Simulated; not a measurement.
A stack in vacuum: 2 layers of SnS2, twisted by 32.2° from the antiparallel setting (SnS2 octahedral (1T)).

Method: PBE+D3(BJ) (plane waves to 420 eV, PAW). Spin–orbit coupling is left out. Its k-point mesh 3×3×1, Fermi–Dirac width 0.01 eV. A dipole correction is on.

### Question
Predict its spacing, binding and gap.

### Answer
- gap between facing atomic planes = 3.25 Å
- step of the vacuum level across the stack (top less bottom) = 0.00 eV
- interaction energy of the frozen layers = -14.8 meV/Å²
- interaction energy without the D3 term at this geometry = +3.1 meV/Å²
- PBE gap over the mesh and listed points off it = 1.60 eV
- valence and conduction edges under the vacuum level of the lower face = 6.80 and 5.20 eV
